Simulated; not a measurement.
The structure below was relaxed with r2SCAN+rVV10, without spin-orbit coupling.

```xyz
5
Lattice="2.1830 1.2604 11.5414 -2.1830 1.2604 11.5414 0.0000 -2.5207 11.5414" Properties=species:S:1:pos:R:3 pbc="T T T"
Te     0.0000     0.0000     1.9923
Bi     0.0000     0.0000    26.7988
Te     0.0000     0.0000    17.3122
Bi     0.0000     0.0000     7.8255
Te     0.0000     0.0000    32.6320
```

Q: Find the space group and the Wyckoff positions.

A: Space group R-3m, hexagonal axes (No. 166); a = 4.3661 Å, b = 4.3661 Å, c = 34.6243 Å, α = 90.00°, β = 90.00°, γ = 120.00°

```csv
atom,site,symmetry,x,y,z
Te,6c,3m,0.0000,0.0000,0.0575
Bi,6c,3m,0.0000,0.0000,0.2260
Te,3b,-3m,0.0000,0.0000,0.5000
```

Whether these cells are dynamically stable was not tested. The cell was made from Bi2Te3 in the Bi2Te3 type structure (space group R-3m, No. 166) by this change: the layers are restacked (one layer a cell, next layer shifted by a/√3 one way, start R-3m; a/√3 is a third of the long diagonal of a hexagonal layer's cell, and shifts in brackets are in units of the in-plane vectors) and relaxed.
